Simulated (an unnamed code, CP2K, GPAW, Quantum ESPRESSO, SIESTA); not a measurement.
**CuAu (P1, 2 atoms in the cell) computed with different codes at matched settings**

Self-consistent single point.

```yaml
crystal:
  lattice:
    - [2.85070, 0.00000, 0.00000]
    - [0.00000, 2.85070, 0.00000]
    - [0.00000, 0.00000, 3.58161]
  atoms:
    - { symbol: Cu, position: [0.49451, 0.49531, 0.50347] }
    - { symbol: Au, position: [0.00549, 0.00469, 0.99653] }
```

All programs got the same cell, k-point mesh and kind of occupations (in the unnamed code's words: kpoints.mp_grid.grid = 9 9 7; scf.occupations.method = fermi_dirac; scf.occupations.width = 0.1 eV); potentials, basis and cutoffs are each program's usual ones.

| code | model | pressure (GPa) | largest force (eV/Å) | cutoff |
|---|---|---|---|---|
| Quantum ESPRESSO | PBE, GBRV 1.5 ultrasoft (PBE) pseudopotentials | 3.93 | 0.246 | 50 Ry |
| CP2K | PBE, GPW, DZVP-MOLOPT-SR-GTH basis, GTH-PBE potentials (GTH_POTENTIALS) | 9.65 | 0.270 | grid 600 Ry |
| unnamed code | PBE, PAW files | 4.41 | 0.242 | 420 eV |
| GPAW | PBE, GPAW PAW datasets PBE (gpaw-data 1.0.1) | 6.08 | 0.258 | 800 eV |
| SIESTA | GGA PBE, numerical atomic orbitals DZP, PseudoDojo PBE standard norm-conserving potentials (rewritten from UPF to PSML) | 2.72 | 0.274 | grid 400 Ry |

The spread over the programs that give each value: pressure within 6.93 GPa; largest force within 0.032 eV/Å. CP2K's forces on the two atoms should cancel but do not (along x, 0.105 on Cu and −0.139 eV/Å on Au), a numerical error as large as this spread in forces.

The starting cell comes from a database of computed structures (which also holds hypothetical and non-ambient phases and stackings), without a prior relaxation at this level. Its atoms were displaced at random from the sites of space group no. 123. On the unnamed code's run: Spin-orbit coupling is off. Spin polarisation is off. In the base run, with a pressure of about 5 GPa the cell is away from its equilibrium volume at this level.

Q: Why do the programs differ, and what cannot be compared?

A: Differences of this kind can come from the potentials, where these differ, and from what each basis and cutoff leave unconverged. The valence holds different numbers of electrons (Quantum ESPRESSO 30, CP2K 22, the unnamed code 38, GPAW 22, SIESTA 38). The zero of total energies and Fermi levels follows the potentials and each program's conventions, so they are not compared here. CP2K and SIESTA use small atom-centred bases, whose incompleteness enters pressures, forces and empty levels differently from a plane-wave cutoff. The unnamed code's pressure is given at a fixed set of plane waves, as the other plane-wave codes print theirs; with its correction for the finite basis it is 4.52 GPa. In the pressure, CP2K (by 5.25), GPAW (by 1.68) and SIESTA (by 1.68) lie more than 1 GPa from the median of the plane-wave programs.

Left out of this page: ABINIT (with a known weakness of the program); Elk and FLEUR (not drawn, or without a comparable value).

Keys are those of the unnamed code.
